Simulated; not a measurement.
A geometry from early in the relaxation of a constructed model of the (0001) surface of hcp Mg, a layer of Ti in place of the second plane (bottom of the slab: a bare face, its two planes held).

```
CELL_PARAMETERS angstrom
      3.19902     0.00000     0.00000
     -1.59951     2.77043     0.00000
      0.00000     0.00000    29.50000
ATOMIC_POSITIONS crystal
  Mg 0.66667 0.33333 0.27668
  Mg 0.33333 0.66667 0.36446
  Mg 0.66667 0.33333 0.45434
  Mg 0.33333 0.66667 0.54498
  Ti 0.66667 0.33333 0.63034
  Mg 0.33333 0.66667 0.71672
```

Model: 6-atom slab, 13.2 Å thick at the start, 13x13x1 mesh, Fermi-Dirac 0.1 eV, dipole correction, one frame; held to the start's symmetry, so lower structures may exist; no spin, no spin-orbit, no U.

Problem. Which of the free atoms feel forces over three tenths of the largest in PBE run with an electronic-structure code, and what are they? Held atoms (counted from 1): 1, 2.

Solution. 

```json
[
 {"atom": "Mg6", "Fx (eV/Å)": "0.00", "Fy": "0.00", "Fz": "-0.33"},
 {"atom": "Mg4", "Fx (eV/Å)": "0.00", "Fy": "0.00", "Fz": "0.13"},
 {"atom": "Ti5", "Fx (eV/Å)": "0.00", "Fy": "0.00", "Fz": "0.11"}
]
```
